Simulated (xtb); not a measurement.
xtb 6.7.1, GFN1-xTB: Mo(O)(NtBu)(Br)(OMe) (C[O][Mo](=[O])([Br])=[N]C(C)(C)C), 22 atoms. The geometry is a generated start, not checked to be a minimum at this level.

```
Item                                                                                                            Value
------------------------  -------------------------------------------------------------------------------------------
method                                                                                                       GFN1-xTB
--acc                                                                                                     1 (default)
--etemp (K)                                                                                             300 (default)
detailed input (--input)  none: ANC optimiser, Lindh (1995) Hessian, microcycle=20, maxdispl=1.0, hlow=0.01 (default)
basis functions                                                                                                    76
valence electrons                                                                                                  62
```

```xyz
22

Mo    -0.1459     1.8223     0.6637
O      1.0084     2.1445     1.7827
N     -0.2531     0.1384     0.2598
C      0.0229    -1.2398     0.3596
C      0.1197    -1.8858    -1.0322
C      1.3486    -1.4097     1.1232
C     -1.1236    -1.8857     1.1607
H      0.3102    -2.9516    -0.9424
H     -0.8102    -1.7355    -1.5758
H      0.9301    -1.4254    -1.5944
H      1.5547    -2.4582     1.3210
H      2.1634    -0.9864     0.5366
H      1.2842    -0.8629     2.0668
H     -0.9465    -2.9508     1.2825
H     -1.1893    -1.4132     2.1415
H     -2.0676    -1.7374     0.6401
Br    -2.1982     2.1635     1.8234
O     -0.1551     2.7850    -0.8013
C      0.0038     3.3568    -2.0527
H     -0.5229     4.3192    -2.0910
H      1.0728     3.5243    -2.2461
H     -0.4066     2.6884    -2.8258
```

Charge 0 and multiplicity 1 are set for this test and not shown to be the ground state.

The structure is relaxed from this start with --opt LEVEL for the levels crude, sloppy, loose, lax, normal, tight, vtight, extreme, once each. Up to the end of the extreme run atoms move by at most 0.39 Å along an axis.

Task: Which level is enough to come within 20 meV of the tightest end point?

Result: sloppy: 10 cycles against 68, ending 5.2 meV above.

| level | cycles | energy above the extreme run (meV) | gradient norm (eV/Å) |
|---|---|---|---|
| crude | 4 | 31 | 0.43 |
| sloppy | 10 | 5.2 | 0.082 |
| loose | 11 | 4.5 | 0.081 |
| lax | 12 | 4.0 | 0.080 |
| normal | 22 | 0.84 | 0.029 |
| tight | 34 | 0.43 | 0.0050 |
| vtight | 68 | under 0.01 | 0.0015 |
| extreme | 68 | — | 0.0015 |
